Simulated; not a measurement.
Start of a relaxation of wurtzite AlN (0 0 1) on 4H silicon carbide (0 0 1) (film strained to the substrate, started from cuts of the bulks and a machine-learned relaxation; slabs Si8C8 and Al6N6, stacked periodically without vacuum, so that the cell has two hypothetical interfaces, one with Si facing Al and one with N facing C), prepared with a machine-learned potential:

```xyz
28
Lattice="3.0941 0.0000 0.0019 1.5470 2.6796 0.0074 1.0539 -0.8053 36.2387" Properties=species:S:1:pos:R:3 pbc="T T T"
Si     3.0393     0.1460     1.1568
Si     3.1091     0.0417     6.2152
Si     1.5888     0.9443     3.6895
Si     3.1008     1.8158     8.7516
C      3.1418     0.0522     3.0158
C      3.1015     0.0313     8.1052
C      1.5645     0.9365     5.5687
C      3.0235     1.9444     0.5191
Si     3.1004     0.0279    11.2750
Si     3.0936     0.0414    16.3115
Si     1.5519     0.9268    13.8083
Si     3.0806     1.8326    18.8474
C      3.0993     0.0343    13.1715
C      3.0830     0.0478    18.2382
C      1.5471     0.9354    15.7154
C      3.1007     1.8155    10.6463
Al     1.9819     0.7171    21.1645
Al     3.5087     1.6183    23.7427
N      1.9628     0.7263    23.1472
N      3.5058     1.6198    25.6384
Al     1.9583     0.7253    26.2780
Al     3.5094     1.6059    28.8081
N      1.9625     0.7145    28.1641
N      3.5121     1.5837    30.6991
Al     1.9649     0.6880    31.3327
Al     3.5063     1.5614    33.8631
N      1.9591     0.6708    33.2279
N      3.4560     1.5147    35.6932
```

Calculation: PBE (plane waves to 420 eV, PAW). Scalar-relativistic, without spin–orbit coupling; the runs are not spin-polarised. Its k-point mesh 9×9×1, Fermi–Dirac width 0.05 eV.

Held fixed: cell quantities a, b, gamma; free forces relaxed under 0.04 eV/Å.

Question: What does it relax into, and how much energy is released?

Answer: The energy falls by 1.002 eV, and the layers slide into a registry with threefold symmetry. The end is P3m1 but for small leftovers of the relaxation, which make a strict symmetry search return P1.

```xyz
28
Lattice="3.0938 0.0003 -0.0427 1.5471 2.6795 0.0110 0.5318 -0.4554 36.5162" Properties=species:S:1:pos:R:3 pbc="T T T"
Si     2.7753     0.3237     1.3205
Si     2.8488     0.2599     6.3826
Si     1.2654     1.1846     3.8809
Si     2.8853     2.0145     8.9359
C      2.8032     0.2995     3.2127
C      2.8761     0.2361     8.2769
C      1.2930     1.1606     5.7824
C      2.7638     2.1201     0.5247
Si     2.9216     0.1967    11.4457
Si     2.9940     0.1341    16.5106
Si     1.4111     1.0582    14.0106
Si     3.0304     1.8889    19.0976
C      2.9489     0.1730    13.3408
C      3.0211     0.1107    18.4130
C      1.4384     1.0347    15.9129
C      2.9128     1.9907    10.8368
Al     1.5179     0.9720    21.2318
Al     3.1018     1.8345    23.7695
N      1.5458     0.9490    23.1434
N      3.1294     1.8106    25.6572
Al     1.5915     0.9094    26.3144
Al     3.1751     1.7710    28.8379
N      1.6191     0.8856    28.2016
N      3.2028     1.7470    30.7256
Al     1.6649     0.8458    31.3830
Al     3.2482     1.7072    33.9015
N      1.6923     0.8218    33.2724
N      3.2776     1.6806    35.7392
```
